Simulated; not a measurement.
**Al2Au, response to strain**

The parent structure is Al2Au (space group Fm-3m, No. 225; a = 6.0611 Å; relaxed with 0.1 eV smearing). Axes: x, y, z lie along the cube axes.

Strains are applied to the cell and any free atomic positions relax.

Level of theory: PBE, without spin-orbit coupling.

Notes on the quantities. energy relative to the base: free energy F; pressure: mean of the normal stresses, compression positive.

```tsv
change	energy relative to the base	pressure	shortest interatomic distance
base	0 meV/atom	0.0 GPa	2.625 Å
uniaxial strain ε_zz = −3.00 %	+7.8 meV/atom	3.4 GPa	2.599 Å
uniaxial strain ε_zz = −2.50 %	+5.3 meV/atom	2.8 GPa	2.603 Å
uniaxial strain ε_zz = −1.50 %	[?]	[?]	[?]
uniaxial strain ε_zz = −1.00 %	+0.8 meV/atom	1.1 GPa	2.616 Å
uniaxial strain ε_zz = −0.50 %	+0.2 meV/atom	0.5 GPa	2.620 Å
uniaxial strain ε_zz = +1.00 %	+0.8 meV/atom	-1.0 GPa	2.633 Å
uniaxial strain ε_zz = +1.50 %	+1.8 meV/atom	-1.5 GPa	2.638 Å
uniaxial strain ε_zz = +2.00 %	+3.1 meV/atom	-2.0 GPa	2.642 Å
uniaxial strain ε_zz = +2.50 %	+4.8 meV/atom	-2.4 GPa	2.647 Å
```

Complete the table.


- uniaxial strain ε_zz = −1.50 %, energy relative to the base: +1.9 meV/atom
- uniaxial strain ε_zz = −1.50 %, pressure: 1.6 GPa
- uniaxial strain ε_zz = −1.50 %, shortest interatomic distance: 2.611 Å

Stability against distortions was not tested.
